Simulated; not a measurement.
Subject: the formation energy of AlAs (wurtzite, P6₃mc) from the elements. Reaction: As (R-3m) + Al (fcc) → AlAs (wurtzite). A negative value means that the right-hand side lies lower. The value is per atom of the solid.

AlAs (wurtzite, P6₃mc), 4 atoms in the cell, strained: lattice held at the given values; this is a cell whose start was taken from, or built on, an entry of a structure database, and that this text hasn't matched to a measured one, k-point mesh 9×9×5 on the run's own vectors.
```xyz
4
Lattice="4.0024 0.0000 0.0000 -2.0012 3.4662 0.0000 0.0000 0.0000 6.5778" Properties=species:S:1:pos:R:3 pbc="T T T"
Al     0.0000     2.3108     0.0051
Al     2.0012     1.1554     3.2940
As     0.0000     2.3108     2.4682
As     2.0012     1.1554     5.7571
```

As (R-3m), 2 atoms in the cell, k-point mesh 12×12×12 on the run's own vectors. Conventional cell: a = 3.7838 Å, b = 3.7838 Å, c = 10.1036 Å, α = 90.00°, β = 90.00°, γ = 120.00°.

Al (fcc, Fm-3m), 1 atom in the cell, k-point mesh 26×26×26 on the run's own vectors. Conventional cell: a = b = c = 3.983 Å, α = β = γ = 90.00°.

Computed with an electronic-structure code (plane waves, PAW), the program's default PAW set, cutoff 420 eV. The structures are at rest with PBE+D3(BJ), within the held lattices; other levels are single points on them. HSE06 runs on coarser k-point meshes, mended by the PBE difference between the two meshes. Some cells are metallic or hold partly filled levels, where a hybrid on a coarse mesh is less sure. Neutral cells; Fermi-Dirac smearing of at most 0.10 eV in the solids, energies taken to zero width. The lattices are those relaxed with PBE+D3(BJ) or held as stated, so at other levels the solids can be strained, which adds to the spread. A dispersion term (D3(BJ), or D4 for r2SCAN) was computed beside these levels and is taken off wherever the name lacks it. The PAW files were made for PBE and serve at the other functionals too. Space groups of crystals are read within 0.01 Å. No zero-point or thermal terms.

### Question
Predict the value from PBE+D3(BJ).

### Answer
-0.41 eV/atom, for As (R-3m) + Al (fcc) → AlAs (wurtzite).

### Question
What do the other levels give, and how wide is the spread?

### Answer
| Level | value (eV/atom) | less PBE+D3(BJ) |
|---|---|---|
| HSE06 | -0.63 | -0.22 |

The levels shown span 0.22 eV/atom, from HSE06 (-0.63) to PBE+D3(BJ) (-0.41).

The program is a code for electronic structure.
